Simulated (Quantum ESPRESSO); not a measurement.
**Worked example: self-consistent single point of LaTe₃ (Cmcm, 8 atoms in the cell) in Quantum ESPRESSO**

Level of theory: LDA (PZ), GBRV 1.5 ultrasoft (LDA) pseudopotentials (plane waves; Quantum ESPRESSO).

Input as run:

```fortran
&control
 calculation = 'scf'
 outdir = './tmp'
 pseudo_dir = './'
 verbosity = 'high'
 tprnfor = .true.
 tstress = .true.
/
&system
 ibrav = 9
 celldm(1) = 8.36721595
 celldm(2) = 6.1368734388
 celldm(3) = 1.0008311238
 nat = 8
 ntyp = 2
 ecutwfc = 40
 ecutrho = 200
 occupations = 'smearing'
 smearing = 'cold'
 degauss = 0.0147
/
&electrons
 conv_thr = 1.0d-10
/
ATOMIC_SPECIES
La   138.9055  la_lda_v1.uspp.F.UPF
Te   127.6000  te_lda_v1.uspp.F.UPF
ATOMIC_POSITIONS crystal
La   -0.17053000    0.82947000   -0.75000000
La   -0.82947000    0.17053000   -0.25000000
Te   -0.92652000    0.07348000   -0.75000000
Te   -0.07348000    0.92652000   -0.25000000
Te   -0.57337000    0.42663000   -0.75000000
Te   -0.42663000    0.57337000   -0.25000000
Te   -0.29499000    0.70501000   -0.75000000
Te   -0.70501000    0.29499000   -0.25000000
K_POINTS automatic
5 5 5  0 0 0
```

Output, abridged:

```
     G-vector sticks info
     --------------------
     sticks:   dense  smooth     PW     G-vecs:    dense   smooth      PW
     Sum        3413    2735    833                85929    61503   10431

     bravais-lattice index     =            9
     lattice parameter (alat)  =       8.3672  a.u.
     unit-cell volume          =    1798.9575 (a.u.)^3
     number of atoms/cell      =            8
     number of atomic types    =            2
     number of electrons       =        58.00
     number of Kohn-Sham states=           35
     kinetic-energy cutoff     =      40.0000  Ry
     charge density cutoff     =     200.0000  Ry
     scf convergence threshold =      1.0E-10
     mixing beta               =       0.7000
     number of iterations used =            8  plain     mixing
     Exchange-correlation= SLA  PZ   NOGX NOGC
                           (   1   1   0   0   0   0   0)

     crystal axes: (cart. coord. in units of alat)
               a(1) = (   0.500000   3.068437   0.000000 )
               a(2) = (  -0.500000   3.068437   0.000000 )
               a(3) = (   0.000000   0.000000   1.000831 )

     reciprocal axes: (cart. coord. in units 2 pi/alat)
               b(1) = (  1.000000  0.162949 -0.000000 )
               b(2) = ( -1.000000  0.162949  0.000000 )
               b(3) = (  0.000000 -0.000000  0.999170 )

     ./la_lda_v1.uspp.F.UPF
     Pseudo is Ultrasoft + core correction, Zval = 11.0
     Using radial grid of  995 points,  8 beta functions with:
     Q(r) pseudized with  8 coefficients,  rinner =    1.700   1.700   1.700
                                                       1.700   1.700   1.700
                                                       1.700

     ./te_lda_v1.uspp.F.UPF
     Pseudo is Ultrasoft + core correction, Zval =  6.0
     Using radial grid of  891 points,  5 beta functions with:
     Q(r) pseudized with  6 coefficients,  rinner =    1.800   1.800   1.800
   [... lines left out ...]
         2        La     tau(   2) = ( -0.8294700  0.1705300 -0.2500000  )
         3        Te     tau(   3) = ( -0.9265200  0.0734800 -0.7500000  )
         4        Te     tau(   4) = ( -0.0734800  0.9265200 -0.2500000  )
         5        Te     tau(   5) = ( -0.5733700  0.4266300 -0.7500000  )
         6        Te     tau(   6) = ( -0.4266300  0.5733700 -0.2500000  )
         7        Te     tau(   7) = ( -0.2949900  0.7050100 -0.7500000  )
         8        Te     tau(   8) = ( -0.7050100  0.2949900 -0.2500000  )

     number of k points=    27  Marzari-Vanderbilt smearing, width (Ry)=  0.0147
                       cart. coord. in units 2pi/alat
        k(    1) = (   0.0000000   0.0000000   0.0000000), wk =   0.0160000
        k(    2) = (   0.0000000   0.0000000   0.1998339), wk =   0.0320000
        k(    3) = (   0.0000000   0.0000000   0.3996678), wk =   0.0320000
   [... 24 lines left out ...]

     Dense  grid:    85929 G-vectors     FFT dimensions: ( 120, 120,  40)

     Smooth grid:    61503 G-vectors     FFT dimensions: ( 108, 108,  36)

     Initial potential from superposition of free atoms

     starting charge      57.9416, renormalised to      58.0000

     negative rho (up, down):  1.701E-01 0.000E+00
     Self-consistent Calculation

     iteration #  1     ecut=    40.00 Ry     beta= 0.70
     Davidson diagonalization with overlap

---- Real-time Memory Report at c_bands before calling an iterative solver
           822 MiB given to the printing process from OS
           210 MiB allocation reported by mallinfo(arena+hblkhd)
------------------
     ethr =  1.00E-02,  avg # of iterations =  1.9

     negative rho (up, down):  9.621E-02 0.000E+00

     total energy              =    -363.55295785 Ry
     estimated scf accuracy    <       0.97613719 Ry

     iteration #  2     ecut=    40.00 Ry     beta= 0.70
     Davidson diagonalization with overlap

---- Real-time Memory Report at c_bands before calling an iterative solver
           982 MiB given to the printing process from OS
           237 MiB allocation reported by mallinfo(arena+hblkhd)
------------------
     ethr =  1.68E-03,  avg # of iterations =  9.9

     negative rho (up, down):  1.002E-01 0.000E+00

     total energy              =    -358.43560990 Ry
   [... lines left out ...]
     estimated scf accuracy    <       0.28872007 Ry

   [... 17 blocks of this kind left out ...]

     iteration # 21     ecut=    40.00 Ry     beta= 0.70
     Davidson diagonalization with overlap

---- Real-time Memory Report at c_bands before calling an iterative solver
          1011 MiB given to the printing process from OS
           259 MiB allocation reported by mallinfo(arena+hblkhd)
------------------
     ethr =  2.33E-13,  avg # of iterations =  5.9

     negative rho (up, down):  1.224E-01 0.000E+00

     total energy              =    -364.29996011 Ry
     estimated scf accuracy    <          1.3E-10 Ry

     iteration # 22     ecut=    40.00 Ry     beta= 0.70
     Davidson diagonalization with overlap

---- Real-time Memory Report at c_bands before calling an iterative solver
          1012 MiB given to the printing process from OS
           259 MiB allocation reported by mallinfo(arena+hblkhd)
------------------
     ethr =  2.24E-13,  avg # of iterations =  1.0

     negative rho (up, down):  1.224E-01 0.000E+00
     End of self-consistent calculation

          k = 0.0000 0.0000 0.0000 (  7715 PWs)   bands (ev):

   -25.4494 -25.4474  -9.2644  -9.1815  -9.0023  -9.0011  -8.9926  -8.9915
    -5.7100  -5.5410  -3.4791  -2.8812  -1.6940  -1.6937   3.1377   3.2603
     3.2720   3.4034   3.4088   4.0482   4.4952   5.5897   5.5973   6.2850
     6.3638   6.7960   6.7999   6.8703   8.3183   8.7256   8.8867   9.1016
     9.1157   9.1958   9.2264

     occupation numbers
     1.0000   1.0000   1.0000   1.0000   1.0000   1.0000   1.0000   1.0000
     1.0000   1.0000   1.0000   1.0000   1.0000   1.0000   1.0000   1.0000
     1.0000   1.0000   1.0000   1.0000   1.0000   1.0000   1.0000   1.0000
     1.0000   1.0789   1.0800   1.0682   0.0000   0.0000   0.0000   0.0000
     0.0000   0.0000   0.0000

          k = 0.0000 0.0000 0.1998 (  7685 PWs)   bands (ev):

   -25.4459 -25.4442  -9.2376  -9.1707  -9.0998  -9.0947  -8.9892  -8.9814
    -5.4509  -5.2938  -3.2870  -2.7643  -2.3422  -2.2947   3.3213   3.5798
     3.7179   3.7236   3.8105   3.9170   4.7645   5.2114   5.4300   5.6667
     6.1290   6.2075   6.5622   6.9705   7.9559   8.0646   8.1203   8.2813
     8.5161   8.8643   9.2737

     occupation numbers
     1.0000   1.0000   1.0000   1.0000   1.0000   1.0000   1.0000   1.0000
     1.0000   1.0000   1.0000   1.0000   1.0000   1.0000   1.0000   1.0000
     1.0000   1.0000   1.0000   1.0000   1.0000   1.0000   1.0000   1.0000
     1.0000   1.0000   1.0046   0.8872   0.0000   0.0000   0.0000   0.0000
     0.0000   0.0000   0.0000

   [... 25 blocks of this kind left out ...]

     the Fermi energy is     7.1078 ev

!    total energy              =    -364.29996011 Ry
     estimated scf accuracy    <          9.1E-11 Ry
     smearing contrib. (-TS)   =       0.00012480 Ry
     internal energy E=F+TS    =    -364.30008491 Ry

     The total energy is F=E-TS. E is the sum of the following terms:
     one-electron contribution =     -24.16175109 Ry
     hartree contribution      =      37.24660174 Ry
     xc contribution           =    -184.30541540 Ry
     ewald contribution        =    -193.07952016 Ry

     convergence has been achieved in  22 iterations

     negative rho (up, down):  1.224E-01 0.000E+00

     Forces acting on atoms (cartesian axes, Ry/au):

     atom    1 type  1   force =     0.00000000   -0.00521916    0.00000000
     atom    2 type  1   force =     0.00000000    0.00521916    0.00000000
     atom    3 type  2   force =     0.00000000    0.00359866    0.00000000
     atom    4 type  2   force =     0.00000000   -0.00359866    0.00000000
     atom    5 type  2   force =     0.00000000   -0.00408980   -0.00000000
     atom    6 type  2   force =     0.00000000    0.00408980    0.00000000
     atom    7 type  2   force =     0.00000000   -0.00003855    0.00000000
     atom    8 type  2   force =     0.00000000    0.00003855    0.00000000

     Total force =     0.010669     Total SCF correction =     0.000020

     negative rho (up, down):  1.224E-01 0.000E+00
          total   stress  (Ry/bohr**3)                   (kbar)     P=      -36.96
  -0.00028646   0.00000000   0.00000000          -42.14        0.00        0.00
   0.00000000  -0.00017917   0.00000000            0.00      -26.36        0.00
   0.00000000   0.00000000  -0.00028819            0.00        0.00      -42.39

   JOB DONE.
```

The run converged in 22 iterations.

The starting cell comes from a database of computed structures (which also holds hypothetical and non-ambient phases and stackings), without a prior relaxation at this level. With a pressure of about -4 GPa the cell is away from its equilibrium volume at this level.

Cost on one core of a shared machine: roughly 20 min.
